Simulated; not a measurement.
## Carrier properties of CdTe under load (space group Imm2)

Given:

```xyz
2
Lattice="-0.0595 3.1878 3.3195 3.1878 -0.0595 3.3195 3.1284 3.1284 0.0000" Properties=species:S:1:pos:R:3 pbc="T T T"
Cd     0.0000     0.0000    -0.0248
Te     1.5642     1.5642     1.6845
```

The numbers are results of r2SCAN with spin-orbit coupling, rigid bands (plane waves, PAW), not measurements. Condition of this run: uniaxial stress along [110] of 1.5 GPa (compression positive) (the target of the relaxation). How the cell was made: cell and atoms relaxed with PBEsol, then loaded as said.

```
Quantity                                                                                                                                                           Value
---------------------------------------------------------------------------------------------------------------------------------------  -------------------------------
band gap                                                                                                                                                         0.93 eV
electron conductivity mass (300 K, dilute)                                                                                                                      0.100 mₑ
hole conductivity mass (300 K, dilute)                                                                                                   0.27 (x), 0.27 (y), 0.55 (z) mₑ
effective density of states N_c (300 K)                                                                                                                      7.3e17 cm⁻³
effective density of states N_v (300 K)                                                                                                                      5.0e18 cm⁻³
density-of-states mass, electrons                                                                                                                               0.094 mₑ
density-of-states mass, holes                                                                                                                                    0.34 mₑ
Seebeck coefficient, n-type 1e19 cm⁻³, 300 K                                                                                                                    -65 μV/K
Seebeck coefficient, p-type 1e19 cm⁻³, 300 K                                                                                                                    196 μV/K
best p-type power factor at 300 K for τ = 10 fs (best axis; densities from 1e16 to 1e21 cm⁻³ tried, whether or not they can be reached)      5.2 μW/(cm·K²) at 3e20 cm⁻³
```

Rigid bands; masses and Seebeck coefficients take one relaxation time τ for all states and one kind of carrier; polarons and phonon drag are left out. The hole masses are for x, y and z, the cubic axes. In the xy plane the principal axes are [110] and [1-10] instead, and holes are much lighter along [110], the axis of the load, than along [1-10]. Geometry: cell and atoms relaxed with PBEsol.

This is the ordinary zinc blende form of CdTe (space group No. 216 without load); the stress along [110] lowers its symmetry to Imm2.
